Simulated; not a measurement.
Start of a relaxation of (BeTe)4/(MgSe)14 zinc blende (111) superlattice on MgSe (MgSe held in this type, which need not be the stable form):

```xyz
36
Lattice="4.2391 0.0000 0.0000 -2.1195 3.6712 0.0000 0.0000 0.0000 60.9677" Properties=species:S:1:pos:R:3 pbc="T T T"
Be     0.0000     0.0000     0.0000
Te     0.0000     0.0000     2.3458
Be     0.0000     2.4474     3.1278
Te     0.0000     2.4474     5.4736
Be     2.1195     1.2237     6.2555
Te     2.1195     1.2237     8.6014
Be     0.0000     0.0000     9.3833
Te     0.0000     0.0000    11.7291
Mg     0.0000     2.4474    12.5527
Se     0.0000     2.4474    15.1486
Mg     2.1195     1.2237    16.0139
Se     2.1195     1.2237    18.6098
Mg     0.0000     0.0000    19.4751
Se     0.0000     0.0000    22.0710
Mg     0.0000     2.4474    22.9363
Se     0.0000     2.4474    25.5322
Mg     2.1195     1.2237    26.3975
Se     2.1195     1.2237    28.9934
Mg     0.0000     0.0000    29.8587
Se     0.0000     0.0000    32.4546
Mg     0.0000     2.4474    33.3199
Se     0.0000     2.4474    35.9158
Mg     2.1195     1.2237    36.7811
Se     2.1195     1.2237    39.3770
Mg     0.0000     0.0000    40.2423
Se     0.0000     0.0000    42.8382
Mg     0.0000     2.4474    43.7035
Se     0.0000     2.4474    46.2994
Mg     2.1195     1.2237    47.1647
Se     2.1195     1.2237    49.7606
Mg     0.0000     0.0000    50.6258
Se     0.0000     0.0000    53.2217
Mg     0.0000     2.4474    54.0870
Se     0.0000     2.4474    56.6829
Mg     2.1195     1.2237    57.5482
Se     2.1195     1.2237    60.1441
```

Level of theory: PBE (plane waves to 420 eV, PAW). Scalar-relativistic, without spin–orbit coupling. Its k-point mesh 9×9×1, Fermi–Dirac width 0.01 eV.

Held fixed: cell quantities a, b, angles; free forces relaxed under 0.02 eV/Å.

Q: What does it relax into, and how much energy is released?

A: The energy falls by 0.468 eV, and the end has space group P3m1, which the start had and the run cannot lower.

```xyz
36
Lattice="4.2391 0.0000 0.0000 -2.1195 3.6712 0.0000 0.0000 0.0000 61.4395" Properties=species:S:1:pos:R:3 pbc="T T T"
Be     0.0000     0.0000    -0.3292
Te     0.0000     0.0000     2.1101
Be     0.0000     2.4474     2.8505
Te     0.0000     2.4474     5.3048
Be     2.1195     1.2237     6.0545
Te     2.1195     1.2237     8.5085
Be     0.0000     0.0000     9.2536
Te     0.0000     0.0000    11.7035
Mg     0.0000     2.4474    12.8946
Se     0.0000     2.4474    15.4824
Mg     2.1195     1.2237    16.3536
Se     2.1195     1.2237    18.9438
Mg     0.0000     0.0000    19.8169
Se     0.0000     0.0000    22.4070
Mg     0.0000     2.4474    23.2797
Se     0.0000     2.4474    25.8699
Mg     2.1195     1.2237    26.7426
Se     2.1195     1.2237    29.3327
Mg     0.0000     0.0000    30.2053
Se     0.0000     0.0000    32.7955
Mg     0.0000     2.4474    33.6680
Se     0.0000     2.4474    36.2583
Mg     2.1195     1.2237    37.1307
Se     2.1195     1.2237    39.7209
Mg     0.0000     0.0000    40.5933
Se     0.0000     0.0000    43.1835
Mg     0.0000     2.4474    44.0558
Se     0.0000     2.4474    46.6458
Mg     2.1195     1.2237    47.5182
Se     2.1195     1.2237    50.1082
Mg     0.0000     0.0000    50.9806
Se     0.0000     0.0000    53.5708
Mg     0.0000     2.4474    54.4434
Se     0.0000     2.4474    57.0344
Mg     2.1195     1.2237    57.9056
Se     2.1195     1.2237    60.5128
```
